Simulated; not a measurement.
Output of an unnamed-code run (abridged):

```
WARN dft: RAYON_NUM_THREADS=1 ignored (pool sized by the plan → 1); use --threads N
Pseudopotentials: kind: paw
Pseudopotential: Ga, paw, valence charge 13
Pseudopotential: Co, paw, valence charge 17
Crystal: 2 atoms, lattice volume = 24.104 Å³
Basis set: ecut = 420 eV, 461 PW (Γ), exchange–correlation on 40×40×40 points (8 copies of the dense FFT grid, shifted against one another)
Bands: 19, of which v1, the nominal top of the filled ones, is band 15 counted from 1 (14 counted from 0)
Symmetry: 8 space group operations
Space group: P4mm (ITA 99), of the structure as read, at distance tolerance 2.9e-5 Å
k-points: 126 of 1331 (time reversal used)
Initial density: superposition of atomic densities (neutral atoms: chi_scale 0, normalization atom), corrected by the library's trained network
Initial wavefunctions: pseudopotential atomic-orbital guess
Eigensolver: davidson
Functional: x = pbe(κ = 0.804, μ = 0.2195149727645171), c = pbe(β = 0.06672455060314922)
SCF iter   1: F=—  HF=-8909.677321 eV  |F-HF|=—  |Δ(HF+E_count)|=         —  Δρ=2.99e-3  dr2=1.06e-3  ethr=1.77e-3  ⟨swp⟩=5.2  Hψ=9738  notcnv=0
all-band conjugate gradients solve this SCF's bands
preconditioner: auto → none
SCF iter   2: F=—  HF=-8909.677442 eV  |F-HF|=—  |Δ(HF+E_count)|=   1.21e-4  Δρ=1.63e-3  dr2=3.33e-4  ethr=3.52e-6  ⟨swp⟩=2.1  Hψ=5172  notcnv=0
SCF iter   3: F=—  HF=-8909.677453 eV  |F-HF|=—  |Δ(HF+E_count)|=   1.09e-5  Δρ=1.60e-4  dr2=3.11e-6  ethr=1.11e-6  ⟨swp⟩=1.5  Hψ=2510  notcnv=0
SCF iter   4: F=—  HF=-8909.677396 eV  |F-HF|=—  |Δ(HF+E_count)|=   5.74e-5  Δρ=7.76e-5  dr2=4.23e-7  ethr=1.04e-8  ⟨swp⟩=2.0  Hψ=3722  notcnv=0
iter 5 did not close the SCF: its close was put off for the readings that it lacked (scf_convergence_deferred on its scf_iter line)
SCF iter   5: F=-8909.677395 eV  HF=-8909.677395 eV  |F-HF|=6.30e-9  |Δ(HF+E_count)|=   2.43e-7  Δρ=2.75e-5  dr2=5.28e-8  ethr=1.41e-9  ⟨swp⟩=2.0  Hψ=3464  notcnv=0
SCF iter   6: F=-8909.677395 eV  HF=-8909.677395 eV  |F-HF|=1.06e-9  |Δ(HF+E_count)|=   2.32e-8  Δρ=5.99e-6  dr2=5.09e-9  ethr=1.76e-10  ⟨swp⟩=3.1  Hψ=9014  notcnv=0
SCF 1 converged in 6 iterations: F = -8909.677395 eV  dr2 = 5.09e-9
SCF converged after 6 iterations
Free energy (F): -8909.677395 eV
Harris-Foulkes:  -8909.677395 eV  (|F-HF|=1.06e-9)
Internal energy: -8909.671033 eV  (E = F + TS)
E sigma→0 (E₀):  -8909.674214 eV
Entropy (-TS):   -0.006362 eV (-3.181 meV/atom)
Fermi energy:    16.696401 eV
--- Per-component energies (eV) ---
  E_band       = -222.469779
  E_kinetic    = 572.960507
  E_local      = -4508.715318  (includes V_loc(G=0)·N_el)
  E_nonlocal   = 884.677956
  E_hartree    = 2000.324872
  E_xc         = -228.742363
  E_vxc        = -264.223160  (∫ρ·V_xc dr)
  E_paw        = -3508.491403  (= ΣΔE_a)
  E_vpaw       = -907.822241  (= ΣTr[D̂ρ^β])
  E_aug_tail   = -0.000013  (compensation charges beyond the density's cutoff)
  E_ewald      = -4121.685271
  E_smearing   = -0.006362  (= −TS)
  E_closure    = -0.000000  (closes the sum)
  Σ components = -8909.677395   (vs F -8909.677395, Δ=0.00e0)
--- Forces (eV/Å), atoms counted from 1 ---
  atom   1  Ga     0.00000000     0.00000000    -0.29262422
  atom   2  Co    -0.00000000     0.00000000     0.29265111
  max |Σ_I F_I| component: 2.69e-5 eV/Å
--- Stress (GPa, compression-positive) ---
       -1.033448       0.000000       0.000000
        0.000000      -1.033448       0.000000
        0.000000       0.000000      -1.197477
  P = ⅓ Tr σ = -1.0881 GPa (-10.881 kbar)
  The stress holds the Pulay correction. Without it, at fixed plane waves, as pw.x and ABINIT print it: P = -1.2109 GPa
--- Band table (eV; the first three rows and the last of 126) ---
  k-point 0: bands = ["-77.9699", "-41.2787", "-41.2787", "-41.2775", "1.5482", "1.5482", "1.8857", "1.8861", "1.8861", "4.6686", "14.1652", "14.1678", "15.9630", "15.9634", "15.9634", "21.8214", "21.8214", "21.8378", "27.5846"]
  k-point 1: bands = ["-77.9698", "-41.2804", "-41.2784", "-41.2784", "1.5524", "1.5694", "1.8784", "1.8784", "1.8875", "4.8237", "14.1340", "14.1851", "15.8610", "15.8610", "15.9636", "20.7171", "22.0936", "22.0936", "27.6252"]
  k-point 2: bands = ["-77.9692", "-41.2883", "-41.2778", "-41.2778", "1.5637", "1.6246", "1.8577", "1.8577", "1.8922", "5.2891", "13.9300", "14.2323", "15.6128", "15.6128", "15.9652", "18.8259", "22.8511", "22.8511", "27.7095"]
  k-point 125: bands = ["-77.9626", "-41.3075", "-41.3075", "-41.3063", "1.6333", "1.6376", "1.6376", "2.0350", "2.0355", "12.3816", "12.6995", "12.7023", "16.3993", "16.4006", "17.4843", "19.1744", "20.1312", "20.1547", "21.9847"]
```

The structure:

```
CELL_PARAMETERS angstrom
      2.88864     0.00000     0.00000
      0.00000     2.88864     0.00000
      0.00000     0.00000     2.88864
ATOMIC_POSITIONS crystal
  Ga 0.50000 0.50000 0.51731
  Co 0.00000 0.00000 0.00000
```

Problem. Write an input that gives this output.

Solution. Other spellings and defaults could give the same log, and not every line can be read from it. The input that was run (DFT, PBE, plane waves, default PAW files):

Unnamed-code input:
```yaml
# CoGa
crystal:
  lattice:
    - [2.888640, 0.000000, 0.000000]
    - [0.000000, 2.888640, 0.000000]
    - [0.000000, 0.000000, 2.888640]
  atoms:
    - { symbol: Ga, position: [0.500000, 0.500000, 0.517309] }
    - { symbol: Co, position: [0.000000, 0.000000, 0.000000] }
basis:
  ecutwfc: 420.0
kpoints:
  mp_grid: { grid: [11, 11, 11] }
hamiltonian:
  xc: pbe
  pseudopotentials: { kind: paw }
scf:
  occupations: { method: gaussian, width: 0.1 }
output:
  forces: true
  eigenvalues: true
  stress: true
```

The starting cell has typed, rounded lattice constants, without a prior relaxation at this level. Its lattice was rescaled by up to half a per cent. One atom was moved a little off its site on purpose. Spin polarisation is off. The unnamed code's pressure includes its estimate of the finite-basis (Pulay) stress.

The unnamed code is a quantum-chemistry and plane-wave program.
